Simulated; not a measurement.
Amorphous B24O36, 60 atoms at 1.90 g/cm³, one PBE-relaxed geometry, zone centre. Methods: PBE, scalar-relativistic without spin-orbit coupling; r2SCAN, scalar-relativistic without spin-orbit coupling; HSE06, scalar-relativistic without spin-orbit coupling. Plane waves to 420 eV (r2SCAN 500 eV); exact exchange is cut at the cell's faces. At PBE the levels at the filled edge of the gap are localised (band-tail or defect states), and the nearest spread-out levels lie 6.2 eV apart at the zone centre. All rungs ran without spin polarisation.

The cell was made by melting and quenching with the CHGNet potential and then relaxed with DFT. O atoms were pushed apart under 1.9 Å during the dynamics, to hinder bonds among them. The hot cell started wider than the set density and was brought back towards it in steps. It is the lowest in DFT energy of 2 quenches. It is a model cell: composition and starting density were chosen by hand, and all elements were melted together. No dispersion term was used. Its density started from a set value of 1.90 and ended at 1.90 g/cm³. The simulated quench (nominally 81 K/ps over its main leg) is rapid and tends to freeze in more defects than a deposited or slowly cooled glass has. Values belong to this one cell and scatter from quench to quench. The volume was held where the preparation left it, at a PBE pressure of 1.3 GPa. Stress components on the final sampling reach 1.9 GPa.

The relaxation ran on the zone centre alone. At PBE the level gap is 5.77 eV on a 2×2×2 Γ-centred mesh, and the spacing at the zone centre alone 5.83 eV.

**Question.** What zone-centre spacing does r2SCAN give, roughly?

**Answer.** 6.39 eV (+0.56 eV against PBE).

**Question.** What zone-centre spacing does HSE06 give, roughly?

**Answer.** 7.62 eV (+1.79 eV against PBE).

The highest filled and the lowest empty state spread over these numbers of atoms (participation numbers): PBE: 8.9 and 36.7; r2SCAN: 10.1 and 49.5; HSE06: 11.2 and 49.1.
